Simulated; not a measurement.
Start from Nb in the bcc (W type) structure (space group Im-3m, No. 229; a = 3.310 Å).

(Cell as relaxed with PBE.)

Levels (PAW, earlier PAW set): PBE (420 eV, scalar-relativistic without spin-orbit coupling); PBEsol (420 eV, no SOC).

Each level relaxes its own structure.

| base | PBE | PBEsol |
|---|---|---|
| volume per atom | 18.13 Å³ | 17.50 Å³ |
| lattice parameter a | 3.310 Å | 3.271 Å |
| band gap | zero | zero |

One thing is altered: Hf takes the place of Nb on all its sites, then cell and atoms are relaxed.

| quantity | PBE | PBEsol |
|---|---|---|
| band gap | zero | zero |
| shortest interatomic distance | 3.071 Å | 3.022 Å |

PBE's shortest interatomic distance lies 0.0485 Å above PBEsol's (1.6 %); the two agree on the band gap. Neither level is exact; PBEsol is the comparison here, not a measurement.

Stability against distortions was not tested. The final runs are not spin-polarised. This is not the structure that Hf has at room temperature and ambient pressure.
